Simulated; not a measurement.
## ZnSnP2: pressure series

Start from ZnSnP₂ in the chalcopyrite structure (space group I-42d, No. 122).

```cif
data_P4Sn2Zn2
_chemical_formula_sum 'Zn2 Sn2 P4'
_space_group_name_H-M_alt 'P 1'
_space_group_IT_number 1
_cell_length_a 6.99652
_cell_length_b 6.99652
_cell_length_c 6.99652
_cell_angle_alpha 131.903
_cell_angle_beta 131.903
_cell_angle_gamma 70.383
loop_
_space_group_symop_operation_xyz
  'x, y, z'
loop_
_atom_site_label
_atom_site_type_symbol
_atom_site_fract_x
_atom_site_fract_y
_atom_site_fract_z
_atom_site_occupancy
Zn1 Zn 0.75000 0.25000 0.50000 1
Zn2 Zn 0.00000 0.00000 0.00000 1
Sn1 Sn 0.25000 0.75000 0.50000 1
Sn2 Sn 0.50000 0.50000 0.00000 1
P1 P 0.10277 0.12500 0.47777 1
P2 P 0.64723 0.62500 0.52223 1
P3 P 0.37500 0.89723 0.02223 1
P4 P 0.87500 0.35277 0.97777 1
```

Cell and atoms are relaxed at each pressure.

Level of theory: DFT with PBE, PAW potentials and a 420 eV plane-wave cutoff, no SOC.

Notes on the quantities. enthalpy: H = E + PV relative to the base's energy.

```tsv
variant	band gap	enthalpy	gap character
base	0.68 eV	–	direct at Γ
pressure −2 GPa	0.52 eV	-0.29 eV/atom	direct at Γ
pressure −1 GPa	0.60 eV	-0.15 eV/atom	direct at Γ
pressure 1.8 GPa	0.81 eV	+0.26 eV/atom	direct at Γ
pressure 4.2 GPa	0.95 eV	+0.59 eV/atom	direct at Γ
pressure 9 GPa	1.16 eV	+1.23 eV/atom	indirect, Γ → M–S (33 % along)
pressure 18 GPa	0.98 eV	+2.36 eV/atom	–
pressure 45 GPa	0.49 eV	+5.37 eV/atom	indirect, Γ → M
pressure 60 GPa	0.22 eV	+6.89 eV/atom	indirect, Γ → M
```

Load acts through the strain it causes; cell and atoms are relaxed under it. Stability against distortions was not tested. Competing high-pressure phases were not computed. A zero or small gap of ZnSnP2 under pressure 60 GPa can be the functional's error rather than a property of the material.
